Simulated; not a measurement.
## MgSe, alloy series

Base system: MgSe in the rock salt structure (space group Fm-3m, No. 225).

```yaml
crystal:
  lattice:
    - [0.00000, 2.73611, 2.73611]
    - [2.73611, 0.00000, 2.73611]
    - [2.73611, 2.73611, 0.00000]
  atoms:
    - { symbol: Se, position: [0.00000, 0.00000, 0.00000] }
    - { symbol: Mg, position: [0.50000, 0.50000, 0.50000] }
```

The other end (x = 1) is MgO in the rock salt structure (space group Fm-3m, No. 225): 9.29 Å³/atom, gap 5.68 eV.

O replaces a fraction x of Se; each row is one arrangement (x, atoms in the cell, starting space group or random), fully relaxed.

Level of theory: r2SCAN (plane waves to 500 eV, PAW, without spin-orbit coupling).

Notes on the quantities. gap character: in this cell's own zone, which can be folded.

```json
[
 {"variant": "base", "band gap": "2.48 eV", "density": "4.19 g/cm³", "electron mass": "0.48 mₑ along k, 0.25 mₑ across (at X)", "gap character": "–"},
 {"variant": "x(O) = 0.25, 8 atoms, Pm-3m", "band gap": "2.13 eV", "density": "4.01 g/cm³", "electron mass": "0.30 mₑ (at Γ)", "gap character": "direct at Γ"},
 {"variant": "x(O) = 0.25, 8 atoms, Cmmm", "band gap": "1.05 eV", "density": "4.02 g/cm³", "electron mass": "–", "gap character": "direct at Γ"},
 {"variant": "x(O) = 0.333, 6 atoms, Immm", "band gap": "1.81 eV", "density": "4.10 g/cm³", "electron mass": "0.26 mₑ along a, 0.18 mₑ along b, 0.22 mₑ along c (at Γ)", "gap character": "___"},
 {"variant": "x(O) = 0.5, 4 atoms, P4/mmm", "band gap": "3.16 eV", "density": "3.85 g/cm³", "electron mass": "0.21 mₑ along c, 0.33 mₑ across (at Γ)", "gap character": "direct at Γ"},
 {"variant": "x(O) = 0.5, 8 atoms, P4/nmm", "band gap": "___", "density": "3.71 g/cm³", "electron mass": "0.24 mₑ along c, 0.29 mₑ across (at Γ)", "gap character": "indirect, Z–R (86 % along) → Γ"},
 {"variant": "x(O) = 0.75, 8 atoms, Cmmm", "band gap": "___", "density": "3.85 g/cm³", "electron mass": "0.28 mₑ along a, 0.30 mₑ along b, 0.33 mₑ along c (at Γ)", "gap character": "direct at Γ"},
 {"variant": "x(O) = 0.75, 8 atoms, I4/mmm", "band gap": "4.20 eV", "density": "3.75 g/cm³", "electron mass": "0.29 mₑ along c, 0.27 mₑ across (at Γ)", "gap character": "direct at Γ"}
]
```

Problem. Estimate the withheld entries. The gap depends strongly on the ordering as well as on x, so the rows suggest these values but don't fix them; the answers are the computed ones.

Solution. 
- x(O) = 0.333, 6 atoms, Immm, gap character: indirect, X → Γ
- x(O) = 0.5, 8 atoms, P4/nmm, band gap: 2.27 eV
- x(O) = 0.75, 8 atoms, Cmmm, band gap: 1.47 eV

These are small ordered cells, not random alloys; other orderings at the same x differ. Effective masses come from finite differences of ±0.01 Å⁻¹. Along k means along the line from Γ to the band edge. Stability against distortions was not tested. k-point labels follow each cell's own Brillouin zone.

The program is an electronic-structure code.
